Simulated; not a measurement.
MoS2 (R3m): band-edge transport data

```xyz
3
Lattice="1.5765 0.9102 5.9981 -1.5765 0.9102 5.9981 0.0000 -1.8204 5.9981" Properties=species:S:1:pos:R:3 pbc="T T T"
Mo     0.0000     0.0000    17.9900
S      0.0000     0.0000     7.5580
S      0.0000     0.0000     4.4310
```

The numbers are results of PBE+D3BJ, rigid bands (plane waves, PAW, scalar-relativistic), not measurements. Condition of this run: functional PBE, cell relaxed with it. Geometry: cell and atoms relaxed with PBE+d3bj.

- band gap = 0.76 eV
- electron conductivity mass (300 K, dilute) = 0.75 (x), 0.75 (y), 0.53 (z) mₑ
- effective density of states N_c (300 K) = 7.4e19 cm⁻³
- density-of-states mass, electrons = 2.1 mₑ
- Seebeck coefficient, n-type 1e19 cm⁻³, 300 K = -393 μV/K
- best n-type power factor at 300 K for τ = 10 fs (best axis; densities from 1e16 to 1e21 cm⁻³ tried, whether or not they can be reached) = 25 μW/(cm·K²) at 3e20 cm⁻³

Rigid bands; masses and Seebeck coefficients take one relaxation time τ for all states and one kind of carrier; polarons and phonon drag are left out. Spin-orbit coupling is left out. Geometry: cell and atoms relaxed with PBE+D3(BJ).

MoS2 (R3m) is not the form stable at room temperature and pressure; it is a metastable, high-pressure, high- or low-temperature or hypothetical form.
